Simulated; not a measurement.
Some atoms of an NVE trajectory of MoSe2 (2H layers), cell Mo32Se64, with the crystal as the starting point [in the run: it stayed crystalline; mean temperature 491 K (target 500 K); density 6.84 g/cm³; under uneven stress (diagonal components 1.1 GPa apart); cell edges 0, +0, +2 % from the start crystal's]; time step 3.0 fs, velocity Verlet. Method: PBE + D3(BJ), large-core Se (plane waves, PAW). On the run's last frame a denser k-mesh moved the forces by 0.020 eV/Å rms, the static pressure by -0.37 GPa and the free energy by -17 meV/atom, which is about how far such values are converged.

```
atom  mass (u)                 x y z (Å)                       v (Å/fs)                 F (eV/Å)
----  --------  ------------------------  -----------------------------  -----------------------
Se16    78.971   1.56128 6.47353 1.52794    0.001628 -0.001209 0.001226    0.3755 0.2900 -0.5108
Se26    78.971  3.28294 1.86747 11.58765   -0.002173 -0.004358 0.001365   -1.1317 0.0773 -0.7158
Se40    78.971   4.90169 6.63916 1.59354     0.000211 0.000299 0.000274   -0.0165 -0.6838 0.6780
Se44    78.971   3.31067 9.49042 1.48134    0.001216 0.001018 -0.001937   -0.5980 -0.6346 0.9323
Se54    78.971  7.94813 4.69581 11.56673    -0.003717 0.002832 0.004487    0.4873 0.1175 -0.1670
Mo71    95.950   6.42869 9.51737 9.82833  -0.002629 -0.004488 -0.001598  -1.5397 -0.1065 -1.3442
```

Problem. Give their positions one step later.

Solution. x' = x + vΔt + FΔt²/(2m), with 1 eV/(Å·u) = 0.0096485 Å/fs².
```
atom              x' y' z' (Å)
----  ------------------------
Se16   1.56637 6.47006 1.53134
Se26  3.27580 1.85444 11.59135
Se40   4.90231 6.63968 1.59474
Se44   3.31399 9.49313 1.47604
Se54  7.93724 4.70437 11.58010
Mo71   6.42011 9.50386 9.82293
```
